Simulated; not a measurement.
Start from KNbO₃ (space group P4mm, No. 99; a = 3.9753 Å, c = 4.1075 Å).

Level of theory: r2SCAN, no SOC.

Before the change:

The band gap comes out as 2.00 eV. The width of the top valence band is 1.43 eV.

The change: the cell is scaled by 0.9719 in all directions; the atoms relax in the strained cell.

Question: What does the calculation give for the band gap after the change?

Answer: The band gap rises by 0.18 eV (2.00 eV → 2.18 eV).

Question: What does the calculation give for the largest internal atomic displacement after the change?

Answer: The largest internal atomic displacement amounts to 0.049 Å.

Question: How does this affect the width of the top valence band?

Answer: The width of the top valence band falls by 0.06 eV (1.43 eV → 1.37 eV).

Whether these cells are dynamically stable was not tested. This is not the structure that KNbO3 has at room temperature and ambient pressure.
